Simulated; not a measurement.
Consider a 20-atom cell of (Sr,Ca)TiO3 started in the perovskite structure, site fractions Sr 0.750, Ca 0.250, short-range order -0.33 among the nearest mixed sites (0 is random, a negative value favours unlike neighbours), space group P1 at the end. Its start:

```
CELL_PARAMETERS angstrom
      3.92607     3.94307     0.00455
     -3.93379     3.95078     0.00658
     -0.00203     0.01113     7.84739
ATOMIC_POSITIONS crystal
  Sr 0.99610 0.99335 0.99988
  Sr 0.00529 0.00007 0.49977
  Ca 0.49223 0.48512 0.98986
  Sr 0.50853 0.49513 0.49827
  Ti 0.49894 0.98804 0.24312
  Ti 0.50042 0.98834 0.74914
  Ti 0.00393 0.48764 0.24558
  Ti 0.00012 0.49080 0.74754
  O  0.47705 0.05165 0.00355
  O  0.52436 0.97606 0.50426
  O  0.03691 0.47747 0.00352
  O  0.97529 0.53724 0.50392
  O  0.22529 0.78007 0.25069
  O  0.24921 0.75732 0.76079
  O  0.77101 0.23479 0.25720
  O  0.74993 0.25675 0.75400
  O  0.26646 0.27564 0.27816
  O  0.24956 0.25753 0.72681
  O  0.71816 0.72887 0.21681
  O  0.74189 0.74969 0.78573
```

These are PBE (plane waves to 420 eV, PAW) values and carry that method's errors. Scalar-relativistic, without spin–orbit coupling; the runs are not spin-polarised; PBE gaps are too small against experiment. Its k-point mesh 4×4×3, Fermi–Dirac width 0.01 eV.

**Question.** Predict the alloy's volume, bond lengths and gap.

**Answer.** 
- volume per atom = 12.12 Å³
- O–Sr bonds (within 1.22 times the sum of covalent radii) = 2.792 Å on average, from 2.513 to 3.156 (36)
- Sr–Ti bonds (within 1.22 times the sum of covalent radii) = 3.406 Å on average, from 3.334 to 3.497 (24)
- O–Ti bonds (within 1.22 times the sum of covalent radii) = 1.985 Å on average, from 1.855 to 2.161 (24)
- Ca–Ti bonds (within 1.22 times the sum of covalent radii) = 3.393 Å on average, from 3.303 to 3.483 (8)
- check of the structure type = not passed: over a tenth of the atoms count other neighbours than the ideal type within 1.2 times their shortest bond (scaled by covalent radii), so no mixing enthalpy is given
- PBE gap over the mesh and listed points off it = 2.26 eV
